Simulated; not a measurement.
**Ligand and proton exchange on Si surfaces**

Thin periodic slabs, each step in the surface cell of its own model. The numbers are results of PBE-D3(BJ) (plane waves to 420 eV, PAW), not measurements. Barriers come from a climbing-image nudged elastic band between relaxed ends, or a saddle search from its top (force threshold 0.05 eV/Å), without zero-point or thermal terms. Cells are small and meshes coarse, so shifts of a tenth of an eV or more with better settings are possible. Spin is allowed only where an open shell was expected (on metallic slabs mostly not); no spin-orbit coupling or Hubbard U; saddle order mostly unchecked; each end was relaxed from one prepared geometry.

```
step                                                                                                                                                                                                                                                           reaction energy (eV)  barrier (eV)
-------------------------------------------------------------------------------------------------------------------------------------------------------------------------------------------------------------------------------------------------------------  --------------------  ------------
Si(100)-2x1:H with two OH: TaF5, bound to one O-H group, takes the H of a neighbouring group, which it binds too                                                                                                                                                               0.65          1.11
Si(100)-2x1:H with two OH: the surface fragment of SiCl4 exchanges a second ligand with a neighbouring O-H group, starting from the surface left by an earlier step (SiCl4 exchanges a ligand with a surface O-H group and HCl forms), after HCl has left                      0.29          1.28
Si(100)-2x1:H: the surface fragment of SiH2Cl2 exchanges a second ligand with a neighbouring Si-H group, starting from the surface left by an earlier step (SiH2Cl2 exchanges a ligand with a surface Si-H group and HCl forms), after HCl has left                            1.72          2.32
Si(100)-2x1:H with two OH: BH3 exchanges a ligand with a surface O-H group and H2 forms                                                                                                                                                                                       -0.19          1.17
Si(100)-2x1:H with two OH: the surface fragment of SiH2Cl2 exchanges a second ligand with a neighbouring O-H group, starting from the surface left by an earlier step (SiH2Cl2 exchanges a ligand with a surface O-H group and HCl forms), after HCl has left                  0.21          1.28
Si(100)-2x1:H with two SH: H2S attacks the fragment of TMG (twice exchanged) and alkane forms, starting from the surface left by an earlier step (the surface fragment of TMG exchanges a second ligand with a neighbouring S-H group), after CH4 has left                    -0.72          0.88
Si(100)-2x1:H with two SH: H2S attacks the fragment of SiH4 (once exchanged) and H2 forms, starting from the surface left by an earlier step (SiH4 exchanges a ligand with a surface S-H group and H2 forms), after H2 has left                                               -0.42             ?
```

Question: Fit a straight line of barrier against reaction energy to the complete rows, predict the missing barrier, and say how far such a line can be trusted here.

Answer: Means: reaction energy 0.327, barrier 1.340 eV. Sum of products of deviations 1.870, sum of squared deviations of the reaction energy 3.423, so slope = 0.55 and intercept = 1.16 eV; the rows scatter about the line by 0.20 eV (root mean square). Prediction: 0.55 x (-0.42) + 1.16 = 0.93 eV. The computed barrier is 1.57 eV, a miss of 0.64 eV, more than the scatter of the fit. The line accounts for 81 % of the variance of the fitted barriers.

Here TMG is trimethylgallium; BH3 is the monomer; TaF5 is the monomer.
